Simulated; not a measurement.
**AlHO2: pressure series**

Start from AlHO2 (space group Cmc2_1, No. 36; layered, stacked along the Cartesian y axis).

```
CELL_PARAMETERS angstrom
      1.43426    -5.94167     0.00000
      1.43426     5.94167     0.00000
      0.00000     0.00000     3.71535
ATOMIC_POSITIONS crystal
  Al 0.31975 0.68025 0.75092
  Al 0.68025 0.31975 0.25092
  H  0.98280 0.01720 0.55479
  H  0.01720 0.98280 0.05479
  O  0.70857 0.29143 0.75046
  O  0.29143 0.70857 0.25046
  O  0.92410 0.07590 0.75510
  O  0.07590 0.92410 0.25510
```

Cell and atoms are relaxed at each pressure.

Calculations: unnamed code, PBEsol, PAW, cutoff 420 eV, without spin-orbit coupling.

| pressure (GPa) | volume per atom (Å³/atom) |
|---|---|
| -2 | 8.072 |
| 0 | 7.915 |
| 0.3 | 7.894 |
| 0.7 | 7.866 |
| 3 | 7.717 |
| 5 | ? |
| 10 | 7.351 |

Question: Fit the third-order Birch–Murnaghan form P(V) = (3B₀/2)[(V₀/V)^(7/3) − (V₀/V)^(5/3)]·[1 + (3/4)(B₀′ − 4)((V₀/V)^(2/3) − 1)] (squares taken in P) to the rows shown and predict the withheld row.

Answer: Least squares on the printed values gives V₀ = 7.916 Å³/atom, B₀ = 109 GPa, B₀′ = 5.8; this predicts 7.600 Å³/atom, and the run gives 7.601 Å³/atom, in agreement.

Load acts through the strain it causes; cell and atoms are relaxed under it. Stability against distortions was not tested. No other phases were tried under pressure. No dispersion term is included in the PBEsol runs.
